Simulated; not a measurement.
For Ru (Fm-3m, No. 225, 1 atom in the cell; start COD 1534914; another form than the element's usual one), PBE-D3(BJ) (plane waves, PAW) gives:

* **lattice parameter a**: 3.780 Å
* **cohesive energy**: 7.26 eV/atom

Q: What does r²SCAN+rVV10 (PAW) give for the same quantities?

A: 
- lattice constant a: 3.777 Å (decreases by 0.1 %)
- cohesive energy: 6.56 eV/atom (shrinks by 0.70 eV/atom)

Changes are worked out from the printed values.

Unless a cell is named, each level is at its own relaxed cell (PBE-D3(BJ) 13.51, r²SCAN+rVV10 13.47 Å³/atom).

Caveats: the relaxation could not lower the start's symmetry, so the cell can be a saddle point above a distorted one (PBE-D3(BJ), r²SCAN+rVV10). The program's density-functional and Hartree–Fock values are scalar-relativistic unless marked +SOC, with PAW data made under PBE.
